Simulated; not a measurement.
# A self-consistent single point of TaAgS₃ (Cmc2_1, 10 atoms in the cell) with the unnamed code

Method of the run: PBEsol, default PAW files made with PBE (plane waves; the unnamed code).

This input was run:

Unnamed-code input:
```yaml
crystal:
  lattice:
    - [1.698720, -7.076098, 0.000000]
    - [1.698720, 7.076098, 0.000000]
    - [0.000000, 0.000000, 7.798966]
  atoms:
    - { symbol: Ag, position: [0.002000, 0.998000, 0.250000] }
    - { symbol: Ag, position: [0.998000, 0.002000, 0.750000] }
    - { symbol: S, position: [0.107000, 0.893000, 0.985000] }
    - { symbol: S, position: [0.893000, 0.107000, 0.485000] }
    - { symbol: S, position: [0.325000, 0.675000, 0.164000] }
    - { symbol: S, position: [0.675000, 0.325000, 0.664000] }
    - { symbol: Ta, position: [0.737900, 0.262100, 0.988000] }
    - { symbol: Ta, position: [0.262100, 0.737900, 0.488000] }
    - { symbol: S, position: [0.332000, 0.668000, 0.814000] }
    - { symbol: S, position: [0.668000, 0.332000, 0.314000] }
basis:
  ecutwfc: 420.0
kpoints:
  mp_grid: { grid: [7, 7, 3] }
hamiltonian:
  xc: pbesol
  pseudopotentials: { kind: paw }
scf:
  occupations: { method: cold, width: 0.1 }
output:
  forces: true
  eigenvalues: true
  stress: true
```

Output, abridged:

```
WARN dft: RAYON_NUM_THREADS=1 ignored (pool sized by the plan → 1); use --threads N
basis.fft_grid_basis auto: the FFT boxes are laid along the combinations [[1, 1, 0], [0, 1, 0], [0, 0, 1]] of the cell's own vectors, 3.397, 7.277 and 7.799 Å …
Pseudopotentials: kind: paw
Pseudopotential: Ag, paw, valence charge 19
Pseudopotential: S, paw, valence charge 6
Pseudopotential: Ta, paw, valence charge 13
Crystal: 10 atoms, lattice volume = 187.492 Å³
Basis set: ecut = 420 eV, 3665 PW (Γ), FFT grids on a1+a2, a2, a3, exchange–correlation on 48×100×108 points (8 copies of the dense FFT grid, shifted against one another)
Bands: 60, of which v1, the nominal top of the filled ones, is band 50 counted from 1 (49 counted from 0)
Symmetry: 4 space group operations
Space group: Cmc21 (ITA 36), of the structure as read, at distance tolerance 5.7e-5 Å
k-points: 32 of 147 (time reversal used)
PAW frozen core: Ag, regenerated for the run's functional, and the local potential with it
PAW frozen core: S, regenerated for the run's functional, and the local potential with it
PAW frozen core: Ta, regenerated for the run's functional, and the local potential with it
Initial density: superposition of atomic densities (neutral atoms: chi_scale 0, normalization atom), corrected by the library's trained network
Initial wavefunctions: pseudopotential atomic-orbital guess
Eigensolver: davidson
Functional: x = pbesol(κ = 0.804, μ = 0.12345679012345678), c = pbesol(β = 0.046)
SCF iter   1: F=—  HF=-39974.031320 eV  |F-HF|=—  |Δ(HF+E_count)|=         —  Δρ=7.99e-3  dr2=1.52e-1  ethr=1.77e-3  ⟨swp⟩=5.9  Hψ=7074  notcnv=0
all-band conjugate gradients solve this SCF's bands
preconditioner: auto → LDOS
SCF iter   2: F=—  HF=-39974.115779 eV  |F-HF|=—  |Δ(HF+E_count)|=   8.45e-2  S|Δr|=    0.00e0  Δρ=1.21e-2  dr2=5.88e-1  ethr=1.52e-4  ⟨swp⟩=3.0  Hψ=4064  notcnv=0  defer=103
preconditioner: auto → Kerker (q_TF=auto, 2.457 Å⁻¹)
SCF iter   3: F=—  HF=-39974.005714 eV  |F-HF|=—  |Δ(HF+E_count)|=   1.10e-1  S|Δr|=    0.00e0  Δρ=1.79e-3  dr2=5.80e-3  ethr=1.52e-4  ⟨swp⟩=2.1  Hψ=3124  notcnv=0  defer=103
SCF iter   4: F=—  HF=-39974.005720 eV  |F-HF|=—  |Δ(HF+E_count)|=   6.28e-6  S|Δr|=    0.00e0  Δρ=3.05e-4  dr2=3.93e-4  ethr=5.80e-6  ⟨swp⟩=2.1  Hψ=2708  notcnv=0  defer=103
SCF iter   5: F=—  HF=-39974.005684 eV  |F-HF|=—  |Δ(HF+E_count)|=   3.60e-5  S|Δr|=    0.00e0  Δρ=1.40e-4  dr2=1.68e-4  ethr=3.93e-7  ⟨swp⟩=2.0  Hψ=3095  notcnv=0  defer=103
SCF iter   6: F=—  HF=-39974.005666 eV  |F-HF|=—  |Δ(HF+E_count)|=   1.81e-5  S|Δr|=    0.00e0  Δρ=1.04e-4  dr2=3.58e-5  ethr=1.68e-7  ⟨swp⟩=2.0  Hψ=2531  notcnv=0  defer=103
SCF iter   7: F=—  HF=-39974.005705 eV  |F-HF|=—  |Δ(HF+E_count)|=   3.92e-5  S|Δr|=    0.00e0  Δρ=2.99e-5  dr2=4.27e-6  ethr=3.58e-8  ⟨swp⟩=2.0  Hψ=2687  notcnv=0  defer=14
SCF iter   8: F=—  HF=-39974.005705 eV  |F-HF|=—  |Δ(HF+E_count)|=   1.52e-7  S|Δr|=    0.00e0  Δρ=9.90e-6  dr2=4.32e-7  ethr=4.27e-9  ⟨swp⟩=2.0  Hψ=2680  notcnv=0  defer=14
SCF iter   9: F=-39974.005706 eV  HF=-39974.005706 eV  |F-HF|=8.38e-9  |Δ(HF+E_count)|=   9.51e-8  S|Δr|=    0.00e0  Δρ=2.94e-6  dr2=2.55e-8  ethr=1.00e-10  ⟨swp⟩=9.0  Hψ=7683  notcnv=0
SCF 1 converged in 9 iterations: F = -39974.005706 eV  dr2 = 2.55e-8
SCF converged after 9 iterations
Stability not checked (fill_not_monotonic)
Free energy (F): -39974.005706 eV
Harris-Foulkes:  -39974.005706 eV  (|F-HF|=8.38e-9)
Internal energy: -39974.006948 eV  (E = F + TS)
E sigma→0 (E₀):  -39974.006120 eV
Entropy (-TS):   0.001243 eV (0.124 meV/atom)
Fermi energy:    10.772365 eV
Step filling:    the computed levels leave a gap of 0.0431 eV = 0.4 smearing widths
--- Per-component energies (eV) ---
  E_band       = -995.924454
  E_kinetic    = 2424.569283
  E_local      = -8488.862583  (includes V_loc(G=0)·N_el)
  E_nonlocal   = 373.397143
  E_hartree    = 3590.056757
  E_xc         = -1376.215202
  E_vxc        = -1398.217044  (∫ρ·V_xc dr)
  E_paw        = -27721.516513  (= ΣΔE_a)
  E_vpaw       = -1086.927189  (= ΣTr[D̂ρ^β])
  E_aug_tail   = 0.000882  (compensation charges beyond the density's cutoff)
  E_ewald      = -8776.881181
  E_core_change = 1.444467  (= ΣΔE_core)
  E_smearing   = 0.001243  (= −TS)
  E_closure    = 0.000000  (closes the sum)
  Σ components = -39974.005706   (vs F -39974.005706, Δ=0.00e0)
--- Forces (eV/Å), atoms counted from 1 ---
  atom   1  Ag     0.00000000    -0.29800266    -0.39078476
  atom   2  Ag     0.00000000     0.29800266    -0.39078476
  atom   3  S      0.00000000     0.39267047     0.42474105
  atom   4  S      0.00000000    -0.39267047     0.42474105
  atom   5  S      0.00000000     0.16699893     0.63732732
  atom   6  S      0.00000000    -0.16699893     0.63732732
  atom   7  Ta     0.00000000    -0.02575267    -0.07736831
  atom   8  Ta     0.00000000     0.02575267    -0.07736831
  atom   9  S      0.00000000     0.45656463    -0.59391082
  atom  10  S      0.00000000    -0.45656463    -0.59391082
  max |Σ_I F_I| component: 8.95e-6 eV/Å
--- Stress (GPa, compression-positive) ---
       -3.874639       0.000000       0.000000
        0.000000      -3.623015       0.000000
        0.000000       0.000000      -4.456295
  P = ⅓ Tr σ = -3.9846 GPa (-39.846 kbar)
  The stress holds the Pulay correction. Without it, at fixed plane waves, as pw.x and ABINIT print it: P = -4.0091 GPa
--- Band table (eV; the first three rows and the last of 32) ---
  k-point 0: bands = ["-80.3307", "-80.3307", "-57.9833", "-57.9830", "-43.9412", "-43.9398", "-43.8302", "-43.8301", "-43.8005", "-43.7999", "-24.5044", "-24.5009", "-24.4282", "-24.4253", "-24.3990", "-24.3703", "-4.2651", "-2.5677", "-2.4946", [...]
  k-point 1: bands = ["-80.3307", "-80.3307", "-57.9832", "-57.9831", "-43.9409", "-43.9402", "-43.8302", "-43.8302", "-43.8003", "-43.8000", "-24.5036", "-24.5018", "-24.4275", "-24.4260", "-24.3918", "-24.3775", "-4.0260", "-3.3672", "-2.4279", [...]
  k-point 2: bands = ["-80.3307", "-80.3306", "-57.9823", "-57.9820", "-43.9411", "-43.9397", "-43.8323", "-43.8322", "-43.8003", "-43.7997", "-24.4994", "-24.4963", "-24.4623", "-24.4598", "-24.3936", "-24.3679", "-4.0447", "-2.4909", "-2.3924", [...]
  k-point 31: bands = ["-80.3307", "-80.3307", "-57.9832", "-57.9831", "-43.9409", "-43.9402", "-43.8302", "-43.8301", "-43.8003", "-43.8000", "-24.5036", "-24.5018", "-24.4275", "-24.4260", "-24.3918", "-24.3775", "-3.9568", "-3.3273", "-2.6062", [...]
```

The run converged in 9 iterations. The 0.0431 eV under "Step filling" is a spacing between levels on this k-mesh, not a band gap: counted by bands, the nominally filled and empty ones overlap by about 0.047 eV.

The starting cell comes from a database of published, mostly measured structures (it also holds non-ambient and calculated ones), without a prior relaxation at this level. Its lattice was rescaled by a random factor within 2.5 % of one. Spin-orbit coupling is off. Spin polarisation is off. With a pressure of about -4 GPa the cell is away from its equilibrium volume at this level. The unnamed code's pressure includes its estimate of the finite-basis (Pulay) stress.

Cost on one core of a shared machine: roughly 50 s.
